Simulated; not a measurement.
# Worked example: self-consistent single point of In2O3 (Ia-3, 40 atoms in the cell) in the unnamed code

Level of theory: PBE, PAW files (plane waves; the unnamed code).

Input:

Unnamed-code input:
```yaml
crystal:
  lattice:
    - [-5.109085, 5.109085, 5.109085]
    - [5.109085, -5.109085, 5.109085]
    - [5.109085, 5.109085, -5.109085]
  atoms:
    - { symbol: In, position: [0.500000, 0.500000, 0.500000] }
    - { symbol: In, position: [0.500000, 0.000000, 0.000000] }
    - { symbol: In, position: [0.000000, 0.000000, 0.500000] }
    - { symbol: In, position: [0.000000, 0.500000, 0.000000] }
    - { symbol: In, position: [0.250000, 0.716500, 0.466500] }
    - { symbol: In, position: [0.750000, 0.783500, 0.033500] }
    - { symbol: In, position: [0.466500, 0.250000, 0.716500] }
    - { symbol: In, position: [0.033500, 0.750000, 0.783500] }
    - { symbol: In, position: [0.716500, 0.466500, 0.250000] }
    - { symbol: In, position: [0.783500, 0.033500, 0.750000] }
    - { symbol: In, position: [0.750000, 0.283500, 0.533500] }
    - { symbol: In, position: [0.250000, 0.216500, 0.966500] }
    - { symbol: In, position: [0.533500, 0.750000, 0.283500] }
    - { symbol: In, position: [0.966500, 0.250000, 0.216500] }
    - { symbol: In, position: [0.283500, 0.533500, 0.750000] }
    - { symbol: In, position: [0.216500, 0.966500, 0.250000] }
    - { symbol: O, position: [0.536100, 0.773700, 0.543400] }
    - { symbol: O, position: [0.730300, 0.992700, 0.956600] }
    - { symbol: O, position: [0.769700, 0.726300, 0.262400] }
    - { symbol: O, position: [0.963900, 0.507300, 0.237600] }
    - { symbol: O, position: [0.543400, 0.536100, 0.773700] }
    - { symbol: O, position: [0.956600, 0.730300, 0.992700] }
    - { symbol: O, position: [0.262400, 0.769700, 0.726300] }
    - { symbol: O, position: [0.237600, 0.963900, 0.507300] }
    - { symbol: O, position: [0.773700, 0.543400, 0.536100] }
    - { symbol: O, position: [0.992700, 0.956600, 0.730300] }
    - { symbol: O, position: [0.726300, 0.262400, 0.769700] }
    - { symbol: O, position: [0.507300, 0.237600, 0.963900] }
    - { symbol: O, position: [0.463900, 0.226300, 0.456600] }
    - { symbol: O, position: [0.269700, 0.007300, 0.043400] }
    - { symbol: O, position: [0.230300, 0.273700, 0.737600] }
    - { symbol: O, position: [0.036100, 0.492700, 0.762400] }
    - { symbol: O, position: [0.456600, 0.463900, 0.226300] }
    - { symbol: O, position: [0.043400, 0.269700, 0.007300] }
    - { symbol: O, position: [0.737600, 0.230300, 0.273700] }
    - { symbol: O, position: [0.762400, 0.036100, 0.492700] }
    - { symbol: O, position: [0.226300, 0.456600, 0.463900] }
    - { symbol: O, position: [0.007300, 0.043400, 0.269700] }
    - { symbol: O, position: [0.273700, 0.737600, 0.230300] }
    - { symbol: O, position: [0.492700, 0.762400, 0.036100] }
basis:
  ecutwfc: 420.0
kpoints:
  mp_grid: { grid: [3, 3, 3] }
hamiltonian:
  xc: pbe
  pseudopotentials: { paw: { folder: ./paw }, kind: paw }
scf:
  occupations: { method: cold, width: 0.05 }
output:
  forces: true
  eigenvalues: true
  stress: true
```

Output, abridged:

```
WARN dft: RAYON_NUM_THREADS=1 ignored (pool sized by the plan → 1); use --threads N
Pseudopotentials: kind: paw
Pseudopotential: In, paw, valence charge 13
Pseudopotential: O, paw, valence charge 6
Crystal: 40 atoms, lattice volume = 533.445 Å³
Basis set: ecut = 420 eV, 10425 PW (Γ), exchange–correlation on 120×120×120 points (8 copies of the dense FFT grid, shifted against one another)
Bands: 216, of which v1, the nominal top of the filled ones, is band 176 counted from 1 (175 counted from 0)
Symmetry: 24 space group operations
Space group: Ia-3 (ITA 206), of the structure as read, at distance tolerance 8.1e-5 Å
k-points: 4 of 27
Initial density: superposition of atomic densities (chi_scale 0.1, normalization cell, long waves kept (reshape's long-wave potential 0.00 eV rms))
Initial wavefunctions: pseudopotential atomic-orbital guess
Eigensolver: davidson
Functional: x = pbe(κ = 0.804, μ = 0.2195149727645171), c = pbe(β = 0.06672455060314922)
SCF iter   1: F=—  HF=-103192.688499 eV  |F-HF|=—  |Δ(HF+E_count)|=         —  Δρ=6.43e-2  dr2=1.71e1  ethr=3.10e-3  ⟨swp⟩=6.0  Hψ=3151  notcnv=0  defer=16
all-band conjugate gradients solve this SCF's bands
preconditioner: auto → Resta (q_TF=auto, 2.546 Å⁻¹)
SCF iter   2: F=—  HF=-103189.222571 eV  |F-HF|=—  |Δ(HF+E_count)|=    3.47e0  S|Δr|=    0.00e0  Δρ=3.24e-2  dr2=5.04e0  ethr=3.10e-3  ⟨swp⟩=2.0  Hψ=1465  notcnv=0  defer=138
SCF iter   3: F=—  HF=-103187.996643 eV  |F-HF|=—  |Δ(HF+E_count)|=    1.23e0  S|Δr|=    0.00e0  Δρ=4.96e-3  dr2=1.73e-1  ethr=1.43e-3  ⟨swp⟩=3.0  Hψ=1450  notcnv=0  defer=138
SCF iter   4: F=—  HF=-103188.039677 eV  |F-HF|=—  |Δ(HF+E_count)|=   4.30e-2  S|Δr|=    0.00e0  Δρ=1.53e-3  dr2=1.78e-2  ethr=4.92e-5  ⟨swp⟩=3.0  Hψ=1452  notcnv=0  defer=138
SCF iter   5: F=—  HF=-103188.058587 eV  |F-HF|=—  |Δ(HF+E_count)|=   1.89e-2  S|Δr|=    0.00e0  Δρ=3.41e-4  dr2=7.11e-4  ethr=5.05e-6  ⟨swp⟩=2.0  Hψ=1451  notcnv=0  defer=138
SCF iter   6: F=—  HF=-103188.059848 eV  |F-HF|=—  |Δ(HF+E_count)|=   1.26e-3  S|Δr|=    0.00e0  Δρ=1.05e-4  dr2=5.45e-5  ethr=2.02e-7  ⟨swp⟩=2.0  Hψ=1430  notcnv=0  defer=138
SCF iter   7: F=—  HF=-103188.059077 eV  |F-HF|=—  |Δ(HF+E_count)|=   7.71e-4  S|Δr|=    0.00e0  Δρ=1.61e-5  dr2=1.76e-6  ethr=1.55e-8  ⟨swp⟩=2.0  Hψ=1568  notcnv=0  defer=138
SCF iter   8: F=—  HF=-103188.059080 eV  |F-HF|=—  |Δ(HF+E_count)|=   2.83e-6  S|Δr|=    0.00e0  Δρ=4.88e-6  dr2=1.93e-7  ethr=5.00e-10  ⟨swp⟩=2.0  Hψ=1430  notcnv=0  defer=138
SCF iter   9: F=-103188.059080 eV  HF=-103188.059080 eV  |F-HF|=2.81e-9  |Δ(HF+E_count)|=   2.35e-7  S|Δr|=    0.00e0  Δρ=1.84e-6  dr2=2.12e-8  ethr=2.84e-11  ⟨swp⟩=11.2  Hψ=3926  notcnv=0
SCF 1 converged in 9 iterations: F = -103188.059080 eV  dr2 = 2.12e-8
SCF converged after 9 iterations
Stability not checked (fill_not_monotonic)
Free energy (F): -103188.059080 eV
Harris-Foulkes:  -103188.059080 eV  (|F-HF|=2.81e-9)
Internal energy: -103188.059080 eV  (E = F + TS)
E sigma→0 (E₀):  -103188.059080 eV
Fermi energy:    8.976535 eV
Step filling:    the computed levels leave a gap of 1.0478 eV = 21.0 smearing widths
--- Per-component energies (eV) ---
  E_band       = -73.273626
  E_kinetic    = 7571.808964
  E_local      = -23673.673764  (includes V_loc(G=0)·N_el)
  E_nonlocal   = 6532.351377
  E_hartree    = 9331.117771
  E_xc         = -3974.905728
  E_vxc        = -3590.488302  (∫ρ·V_xc dr)
  E_paw        = -71329.555801  (= ΣΔE_a)
  E_vpaw       = -5575.526793  (= ΣTr[D̂ρ^β])
  E_aug_tail   = 0.019159  (compensation charges beyond the density's cutoff)
  E_ewald      = -27645.221059
  E_smearing   = 0.000000  (= −TS)
  E_closure    = -0.000000  (closes the sum)
  Σ components = -103188.059080   (vs F -103188.059080, Δ=0.00e0)
--- Forces (eV/Å), atoms counted from 1 ---
  atom   1  In    -0.00000000    -0.00000000    -0.00000000
  atom   2  In     0.00000000    -0.00000000     0.00000000
  atom   3  In     0.00000000    -0.00000000     0.00000000
  atom   4  In     0.00000000    -0.00000000     0.00000000
  atom   5  In     0.01601167     0.00000000     0.00000000
  atom   6  In    -0.01601167     0.00000000     0.00000000
   [... 29 lines left out ...]
  atom  36  O     -0.21172982     0.08333191     0.21139734
  atom  37  O     -0.21139734     0.21172982     0.08333191
  atom  38  O      0.21139734     0.21172982    -0.08333191
  atom  39  O     -0.21139734    -0.21172982    -0.08333191
  atom  40  O      0.21139734    -0.21172982     0.08333191
  max |Σ_I F_I| component: 5.27e-16 eV/Å
--- Stress (GPa, compression-positive) ---
        3.343232      -0.000000       0.000000
       -0.000000       3.343232      -0.000000
        0.000000       0.000000       3.343232
  P = ⅓ Tr σ = 3.3432 GPa (33.432 kbar)
  The stress holds the Pulay correction. Without it, at fixed plane waves, as pw.x and ABINIT print it: P = 3.0123 GPa
--- Band table (eV) ---
  k-point 0: bands = ["-9.2072", "-8.6347", "-8.6347", "-8.5486", "-8.5486", "-8.5486", "-8.4954", "-8.4954", "-8.4954", "-8.4747", "-8.4747", "-8.4747", "-8.2394", "-8.2394", "-8.2394", "-8.2288", "-8.2288", "-8.1894", "-8.1894", "-8.1894", [...]
  k-point 1: bands = ["-9.0904", "-8.8125", "-8.6870", "-8.6582", "-8.6114", "-8.5813", "-8.4868", "-8.4573", "-8.4508", "-8.4227", "-8.4071", "-8.3578", "-8.2839", "-8.2602", "-8.2550", "-8.2262", "-8.2051", "-8.1992", "-8.1654", "-8.1613", [...]
  k-point 2: bands = ["-8.8984", "-8.8929", "-8.8929", "-8.7212", "-8.5451", "-8.5451", "-8.4634", "-8.4634", "-8.4623", "-8.4045", "-8.3449", "-8.3449", "-8.2923", "-8.2923", "-8.2845", "-8.2327", "-8.2327", "-8.1960", "-8.1681", "-8.1681", [...]
  k-point 3: bands = ["-8.9795", "-8.7576", "-8.7487", "-8.6971", "-8.6803", "-8.5953", "-8.5421", "-8.5409", "-8.5144", "-8.4308", "-8.3195", "-8.3179", "-8.2814", "-8.2781", "-8.2475", "-8.2441", "-8.2108", "-8.1576", "-8.1367", "-8.1266", [...]
```

The run converged in 9 iterations.

The starting cell was generated: these elements placed on a structure prototype, without a prior relaxation; it need not be a known phase or ordering of this composition. Its lattice was rescaled by a random factor within 2.5 % of one. With a pressure of about 3 GPa the cell is away from its equilibrium volume at this level. The unnamed code's pressure includes its estimate of the finite-basis (Pulay) stress.
